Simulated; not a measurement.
Structures of equal composition on the (110) surface of silicon: Ge on all surface atoms, no caps; Ge on all atoms bonded under the surface atoms, no caps. The slabs share one bottom face, and each structure is named by its start. These are constructed structures in small cells; real faces may alloy, dewet or reconstruct in larger ones, and not all known structures of the face are among them. Slabs of about 16 Å, Fermi-Dirac smearing of 0.025 eV. Bottom of the slabs: built like the top, H on every dangling bond, free. Relaxed from the named starts with such symmetry as they have, which here keeps the two surface atoms of the cell at equal height: the chains can't buckle, which could lower the energies and open a gap. Meshes of like density; energies extrapolated to zero smearing; spin only where a row says so; no spin-orbit coupling, no U. Brackets mark spin-polarised runs, whose order is one that fits the cell. Where a second, spin-polarised start was run, the lower counts.

The numbers are results of PBE (plane waves to 420 eV, PAW), not measurements.

Q: Order them by energy per 1x1 cell (lowest first) at the level PBE.

A: Ge on all surface atoms, no caps (0.000 eV, no gap on the mesh), Ge on all atoms bonded under the surface atoms, no caps (0.452 eV, no gap on the mesh)
